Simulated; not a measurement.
## Response to strain in TaC

Base system: TaC in the rock salt structure (space group Fm-3m, No. 225; a = 4.476 Å; relaxed with 0.1 eV smearing). Axes: x, y, z lie along the cube axes.

Strains are applied to the cell and any free atomic positions relax; under biaxial strain the out-of-plane vector relaxes too; under stress the whole cell relaxes.

Method: PBE/PAW, no SOC, earlier PAW set.

Notes on the quantities. energy relative to the base: free energy F; pressure: mean of the normal stresses, compression positive.

```tsv
change	energy relative to the base	pressure	volume per atom	space group
base	0 meV/atom	0.0 GPa	11.21 Å³	Fm-3m (No. 225)
biaxial strain −0.66 %, plane normal [001], relaxed out of plane	+2.5 meV/atom	3.7 GPa	11.09 Å³	I4/mmm (No. 139)
biaxial strain +1.73 %, plane normal [111], relaxed out of plane	(withheld)	(withheld)	(withheld)	R-3m (No. 166)
biaxial strain +4.61 %, plane normal [111], relaxed out of plane	+84 meV/atom	-16.3 GPa	11.88 Å³	R-3m (No. 166)
isotropic strain +1.74 %	+29 meV/atom	-15.0 GPa	11.80 Å³	Fm-3m (No. 225)
isotropic strain +5.07 %	+0.224 eV/atom	-35.1 GPa	13.00 Å³	Fm-3m (No. 225)
uniaxial strain ε_zz = −4.29 %	+55 meV/atom	17.1 GPa	10.73 Å³	I4/mmm (No. 139)
tensor shear ε_xy = −2.13 %	+11 meV/atom	0.2 GPa	11.20 Å³	Immm (No. 71)
uniaxial stress, 5 GPa tension along z	+1.3 meV/atom	–	11.27 Å³	I4/mmm (No. 139)
uniaxial stress, 8 GPa compression along x	+3.0 meV/atom	–	11.12 Å³	I4/mmm (No. 139)
```

Task: Complete the table.

Result: 
- biaxial strain +1.73 %, plane normal [111], relaxed out of plane, energy relative to the base: +12 meV/atom
- biaxial strain +1.73 %, plane normal [111], relaxed out of plane, pressure: -6.7 GPa
- biaxial strain +1.73 %, plane normal [111], relaxed out of plane, volume per atom: 11.46 Å³

Beyond what the load breaks, stability against distortions was not tested. The final runs are not spin-polarised. An odd electron count without spin: TaC.
